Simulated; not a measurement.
## CdF2: uniaxial strain ε_zz = −1.00 %

Take CdF2 in the fluorite structure (space group Fm-3m, No. 225; a = 5.481 Å) as the base. Axes: x, y, z lie along the cube axes.

One thing is altered: uniaxial strain ε_zz = −1.00 %, all other strain components held at zero; the atoms relax in the strained cell.

Level of theory: DFT with PBE, PAW potentials and a 420 eV plane-wave cutoff, no spin-orbit coupling. Settings: 10×10×10 k-points, 0.05 eV Fermi–Dirac smearing.

```json
[
 {"quantity": "space group", "base": "Fm-3m (No. 225)", "changed": "I4/mmm (No. 139)", "shift": "–"},
 {"quantity": "shortest interatomic distance", "base": "2.374 Å", "changed": "2.366 Å", "shift": "-0.008 Å"},
 {"quantity": "energy relative to the base (free energy F)", "base": "0 meV/atom", "changed": "+0.7 meV/atom", "shift": "+0.7 meV/atom"},
 {"quantity": "pressure (mean of the normal stresses, compression positive)", "base": "0.00 GPa", "changed": "0.96 GPa", "shift": "+0.96 GPa"},
 {"quantity": "band gap", "base": "2.92 eV", "changed": "2.94 eV", "shift": "+0.030 eV"},
 {"quantity": "gap character", "base": "–", "changed": "indirect, R → Γ", "shift": "–"},
 {"quantity": "smallest direct gap", "base": "3.47 eV", "changed": "3.49 eV", "shift": "+0.015 eV"},
 {"quantity": "electron mass", "base": "0.38 mₑ (at Γ)", "changed": "0.38 mₑ (at Γ)", "shift": "–"},
 {"quantity": "stress (xx, yy, zz, yz, xz, xy; compression positive)", "base": "–", "changed": "(0.61, 0.61, 1.67, 0.00, 0.00, 0.00) GPa", "shift": "–"}
]
```

Final structure:

```
CdF2
1.0
    0.00000     2.74075     2.71334
    2.74075     0.00000     2.71334
    2.74075     2.74075     0.00000
Cd F
1 2
Direct
  0.00000   0.00000   0.00000
  0.25000   0.25000   0.25000
  0.75000   0.75000   0.75000
```

Masses are band curvatures over ±0.01 Å⁻¹ around the edge. Whether these cells are dynamically stable was not tested. Labels are those of the standard path for the cell's own space group.
